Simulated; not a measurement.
A structure of MnP-type NiSi (1 1 0) on wurtzite AlN (0 0 1) (film strained to the substrate, started from cuts of the bulks and a machine-learned relaxation; slabs Al24N24 and Ni16Si16, which can lie off the formulas) off equilibrium:

```yaml
crystal:
  lattice:
    - [6.26051, 0.00000, 0.00319]
    - [0.00000, 5.42176, 0.02555]
    - [-1.68115, -1.90014, 27.46260]
  atoms:
    - { symbol: Al, position: [0.50064, 0.36444, 0.04770] }
    - { symbol: Al, position: [0.01346, 0.36993, 0.04533] }
    - { symbol: Al, position: [0.24695, 0.87001, 0.04478] }
    - { symbol: Al, position: [0.75596, 0.85716, 0.04851] }
    - { symbol: Al, position: [0.78114, 0.22830, 0.13887] }
    - { symbol: Al, position: [0.27952, 0.22567, 0.13824] }
    - { symbol: Al, position: [0.52778, 0.72783, 0.13935] }
    - { symbol: Al, position: [0.03070, 0.72570, 0.13820] }
    - { symbol: N, position: [0.52493, 0.38803, 0.11717] }
    - { symbol: N, position: [0.02433, 0.38549, 0.11627] }
    - { symbol: N, position: [0.27419, 0.88566, 0.11585] }
    - { symbol: N, position: [0.77209, 0.88650, 0.11766] }
    - { symbol: N, position: [0.75267, 0.19229, 0.02910] }
    - { symbol: N, position: [0.25483, 0.19487, 0.02636] }
    - { symbol: N, position: [0.49541, 0.68979, 0.02479] }
    - { symbol: N, position: [0.99403, 0.69441, 0.02733] }
    - { symbol: Al, position: [0.55453, 0.42121, 0.22982] }
    - { symbol: Al, position: [0.05561, 0.42170, 0.22946] }
    - { symbol: Al, position: [0.30451, 0.92208, 0.22984] }
    - { symbol: Al, position: [0.80531, 0.92112, 0.22963] }
    - { symbol: Al, position: [0.83014, 0.28177, 0.31987] }
    - { symbol: Al, position: [0.32880, 0.28179, 0.32048] }
    - { symbol: Al, position: [0.57945, 0.78219, 0.32026] }
    - { symbol: Al, position: [0.07999, 0.78083, 0.32015] }
    - { symbol: N, position: [0.57351, 0.44189, 0.29974] }
    - { symbol: N, position: [0.07442, 0.44169, 0.29921] }
    - { symbol: N, position: [0.32402, 0.94239, 0.29970] }
    - { symbol: N, position: [0.82436, 0.94137, 0.29951] }
    - { symbol: N, position: [0.79935, 0.24839, 0.20830] }
    - { symbol: N, position: [0.29928, 0.24747, 0.20789] }
    - { symbol: N, position: [0.54860, 0.74836, 0.20860] }
    - { symbol: N, position: [0.04940, 0.74816, 0.20786] }
    - { symbol: Al, position: [0.60412, 0.47329, 0.41037] }
    - { symbol: Al, position: [0.10170, 0.47482, 0.41194] }
    - { symbol: Al, position: [0.35202, 0.97343, 0.41139] }
    - { symbol: Al, position: [0.85555, 0.97550, 0.41043] }
    - { symbol: Al, position: [0.86869, 0.33082, 0.50797] }
    - { symbol: Al, position: [0.37675, 0.33354, 0.50322] }
    - { symbol: Al, position: [0.63086, 0.83361, 0.50135] }
    - { symbol: Al, position: [0.12693, 0.82955, 0.50819] }
    - { symbol: N, position: [0.61993, 0.49291, 0.48057] }
    - { symbol: N, position: [0.11712, 0.49170, 0.48280] }
    - { symbol: N, position: [0.36969, 0.99211, 0.48240] }
    - { symbol: N, position: [0.87553, 0.99418, 0.48019] }
    - { symbol: N, position: [0.84850, 0.30167, 0.38987] }
    - { symbol: N, position: [0.34648, 0.30096, 0.39088] }
    - { symbol: N, position: [0.59781, 0.80210, 0.39059] }
    - { symbol: N, position: [0.09905, 0.79951, 0.39023] }
    - { symbol: Ni, position: [0.16769, 0.75736, 0.59591] }
    - { symbol: Ni, position: [0.82901, 0.65043, 0.64887] }
    - { symbol: Ni, position: [0.69652, 0.28808, 0.58997] }
    - { symbol: Ni, position: [0.35267, 0.14495, 0.64152] }
    - { symbol: Si, position: [0.05522, 0.36060, 0.61110] }
    - { symbol: Si, position: [0.70766, 0.07336, 0.66215] }
    - { symbol: Si, position: [0.83079, 0.89905, 0.58377] }
    - { symbol: Si, position: [0.45964, 0.54988, 0.62434] }
    - { symbol: Ni, position: [0.49537, 0.79824, 0.69796] }
    - { symbol: Ni, position: [0.17122, 0.67890, 0.74938] }
    - { symbol: Ni, position: [0.01693, 0.29619, 0.69537] }
    - { symbol: Ni, position: [0.69354, 0.18112, 0.74765] }
    - { symbol: Si, position: [0.39071, 0.39301, 0.71410] }
    - { symbol: Si, position: [0.06733, 0.09309, 0.76655] }
    - { symbol: Si, position: [0.12487, 0.89083, 0.67634] }
    - { symbol: Si, position: [0.79684, 0.58560, 0.73078] }
    - { symbol: Ni, position: [0.84958, 0.82350, 0.80207] }
    - { symbol: Ni, position: [0.52295, 0.71380, 0.85280] }
    - { symbol: Ni, position: [0.36972, 0.32042, 0.79942] }
    - { symbol: Ni, position: [0.04329, 0.20246, 0.84928] }
    - { symbol: Si, position: [0.74057, 0.41863, 0.82096] }
    - { symbol: Si, position: [0.41183, 0.11605, 0.87308] }
    - { symbol: Si, position: [0.47583, 0.90751, 0.78124] }
    - { symbol: Si, position: [0.15382, 0.61139, 0.83481] }
    - { symbol: Ni, position: [0.20513, 0.83872, 0.90790] }
    - { symbol: Ni, position: [0.85629, 0.73530, 0.95579] }
    - { symbol: Ni, position: [0.69902, 0.36560, 0.90405] }
    - { symbol: Ni, position: [0.34714, 0.23480, 0.95362] }
    - { symbol: Si, position: [0.07235, 0.45338, 0.91968] }
    - { symbol: Si, position: [0.69132, 0.11296, 0.96593] }
    - { symbol: Si, position: [0.83346, 0.93579, 0.88557] }
    - { symbol: Si, position: [0.48966, 0.63880, 0.95664] }
```

Method: PBE (plane waves to 420 eV, PAW). Scalar-relativistic, without spin–orbit coupling; the runs are not spin-polarised. Its k-point mesh 4×5×1, Fermi–Dirac width 0.05 eV.

Question: What forces act on the atoms (eV/Å, in the order given), and what is the pressure?

Answer: 
```json
[
 {"atom": "Al1", "Fx": "0.048", "Fy": "0.207", "Fz": "0.396"},
 {"atom": "Al2", "Fx": "-0.045", "Fy": "0.053", "Fz": "0.120"},
 {"atom": "Al3", "Fx": "0.014", "Fy": "-0.188", "Fz": "-0.091"},
 {"atom": "Al4", "Fx": "0.000", "Fy": "-0.003", "Fz": "0.275"},
 {"atom": "Al5", "Fx": "-0.038", "Fy": "-0.034", "Fz": "-0.416"},
 {"atom": "Al6", "Fx": "0.032", "Fy": "0.001", "Fz": "-0.388"},
 {"atom": "Al7", "Fx": "0.040", "Fy": "-0.010", "Fz": "-0.411"},
 {"atom": "Al8", "Fx": "-0.030", "Fy": "0.018", "Fz": "-0.432"},
 {"atom": "N9", "Fx": "0.022", "Fy": "0.055", "Fz": "0.255"},
 {"atom": "N10", "Fx": "0.056", "Fy": "-0.020", "Fz": "0.202"},
 {"atom": "N11", "Fx": "-0.007", "Fy": "0.024", "Fz": "0.210"},
 {"atom": "N12", "Fx": "-0.086", "Fy": "-0.004", "Fz": "0.252"},
 {"atom": "N13", "Fx": "-0.132", "Fy": "-0.083", "Fz": "-0.458"},
 {"atom": "N14", "Fx": "0.100", "Fy": "0.136", "Fz": "-0.637"},
 {"atom": "N15", "Fx": "-0.182", "Fy": "-0.130", "Fz": "-0.279"},
 {"atom": "N16", "Fx": "-0.211", "Fy": "0.098", "Fz": "-0.371"},
 {"atom": "Al17", "Fx": "0.000", "Fy": "-0.009", "Fz": "-0.144"},
 {"atom": "Al18", "Fx": "-0.010", "Fy": "-0.014", "Fz": "-0.118"},
 {"atom": "Al19", "Fx": "-0.007", "Fy": "-0.008", "Fz": "-0.115"},
 {"atom": "Al20", "Fx": "-0.009", "Fy": "0.013", "Fz": "-0.150"},
 {"atom": "Al21", "Fx": "-0.010", "Fy": "0.007", "Fz": "0.323"},
 {"atom": "Al22", "Fx": "-0.011", "Fy": "-0.008", "Fz": "0.306"},
 {"atom": "Al23", "Fx": "-0.016", "Fy": "-0.019", "Fz": "0.284"},
 {"atom": "Al24", "Fx": "0.002", "Fy": "-0.030", "Fz": "0.328"},
 {"atom": "N25", "Fx": "-0.008", "Fy": "-0.010", "Fz": "-0.200"},
 {"atom": "N26", "Fx": "0.001", "Fy": "0.003", "Fz": "-0.201"},
 {"atom": "N27", "Fx": "-0.012", "Fy": "0.001", "Fz": "-0.234"},
 {"atom": "N28", "Fx": "-0.003", "Fy": "-0.003", "Fz": "-0.185"},
 {"atom": "N29", "Fx": "0.001", "Fy": "0.000", "Fz": "0.239"},
 {"atom": "N30", "Fx": "0.003", "Fy": "-0.005", "Fz": "0.230"},
 {"atom": "N31", "Fx": "-0.015", "Fy": "-0.023", "Fz": "0.219"},
 {"atom": "N32", "Fx": "0.014", "Fy": "-0.018", "Fz": "0.243"},
 {"atom": "Al33", "Fx": "-0.025", "Fy": "-0.063", "Fz": "0.299"},
 {"atom": "Al34", "Fx": "-0.020", "Fy": "-0.046", "Fz": "0.336"},
 {"atom": "Al35", "Fx": "-0.041", "Fy": "0.022", "Fz": "0.364"},
 {"atom": "Al36", "Fx": "0.058", "Fy": "0.010", "Fz": "0.625"},
 {"atom": "Al37", "Fx": "0.274", "Fy": "-0.178", "Fz": "-0.656"},
 {"atom": "Al38", "Fx": "0.192", "Fy": "0.070", "Fz": "-0.305"},
 {"atom": "Al39", "Fx": "0.029", "Fy": "0.308", "Fz": "0.045"},
 {"atom": "Al40", "Fx": "-0.231", "Fy": "0.298", "Fz": "-0.562"},
 {"atom": "N41", "Fx": "-0.163", "Fy": "0.018", "Fz": "0.465"},
 {"atom": "N42", "Fx": "0.060", "Fy": "-0.351", "Fz": "0.478"},
 {"atom": "N43", "Fx": "-0.024", "Fy": "0.047", "Fz": "0.459"},
 {"atom": "N44", "Fx": "0.162", "Fy": "0.213", "Fz": "-0.046"},
 {"atom": "N45", "Fx": "-0.033", "Fy": "0.066", "Fz": "-0.338"},
 {"atom": "N46", "Fx": "0.026", "Fy": "0.020", "Fz": "-0.259"},
 {"atom": "N47", "Fx": "0.001", "Fy": "0.000", "Fz": "-0.257"},
 {"atom": "N48", "Fx": "-0.030", "Fy": "-0.026", "Fz": "-0.328"},
 {"atom": "Ni49", "Fx": "-0.079", "Fy": "-0.245", "Fz": "0.149"},
 {"atom": "Ni50", "Fx": "0.214", "Fy": "0.325", "Fz": "0.029"},
 {"atom": "Ni51", "Fx": "0.064", "Fy": "-0.222", "Fz": "0.297"},
 {"atom": "Ni52", "Fx": "-0.219", "Fy": "0.391", "Fz": "0.101"},
 {"atom": "Si53", "Fx": "-0.131", "Fy": "0.030", "Fz": "-0.401"},
 {"atom": "Si54", "Fx": "0.429", "Fy": "0.059", "Fz": "0.192"},
 {"atom": "Si55", "Fx": "0.061", "Fy": "-0.220", "Fz": "-0.608"},
 {"atom": "Si56", "Fx": "-0.070", "Fy": "-0.044", "Fz": "-0.400"},
 {"atom": "Ni57", "Fx": "0.232", "Fy": "-0.302", "Fz": "-0.253"},
 {"atom": "Ni58", "Fx": "0.270", "Fy": "0.281", "Fz": "0.067"},
 {"atom": "Ni59", "Fx": "-0.215", "Fy": "-0.105", "Fz": "-0.109"},
 {"atom": "Ni60", "Fx": "-0.250", "Fy": "0.143", "Fz": "0.002"},
 {"atom": "Si61", "Fx": "0.212", "Fy": "-0.095", "Fz": "-0.111"},
 {"atom": "Si62", "Fx": "0.141", "Fy": "-0.007", "Fz": "-0.147"},
 {"atom": "Si63", "Fx": "-0.055", "Fy": "-0.289", "Fz": "0.478"},
 {"atom": "Si64", "Fx": "-0.160", "Fy": "-0.089", "Fz": "0.010"},
 {"atom": "Ni65", "Fx": "0.204", "Fy": "-0.148", "Fz": "-0.060"},
 {"atom": "Ni66", "Fx": "0.011", "Fy": "0.172", "Fz": "0.016"},
 {"atom": "Ni67", "Fx": "-0.117", "Fy": "-0.168", "Fz": "0.062"},
 {"atom": "Ni68", "Fx": "-0.181", "Fy": "0.054", "Fz": "0.194"},
 {"atom": "Si69", "Fx": "0.173", "Fy": "0.080", "Fz": "-0.269"},
 {"atom": "Si70", "Fx": "0.094", "Fy": "0.167", "Fz": "-0.171"},
 {"atom": "Si71", "Fx": "-0.202", "Fy": "-0.021", "Fz": "0.272"},
 {"atom": "Si72", "Fx": "-0.169", "Fy": "0.098", "Fz": "0.001"},
 {"atom": "Ni73", "Fx": "-0.034", "Fy": "-0.104", "Fz": "-0.193"},
 {"atom": "Ni74", "Fx": "0.434", "Fy": "0.108", "Fz": "-0.216"},
 {"atom": "Ni75", "Fx": "-0.271", "Fy": "-0.257", "Fz": "0.251"},
 {"atom": "Ni76", "Fx": "-0.376", "Fy": "-0.477", "Fz": "0.289"},
 {"atom": "Si77", "Fx": "0.017", "Fy": "0.153", "Fz": "0.168"},
 {"atom": "Si78", "Fx": "0.392", "Fy": "-0.141", "Fz": "0.226"},
 {"atom": "Si79", "Fx": "-0.142", "Fy": "-0.213", "Fz": "0.407"},
 {"atom": "Si80", "Fx": "-0.016", "Fy": "0.680", "Fz": "0.361"}
]
```

Pressure: -0.71 GPa.
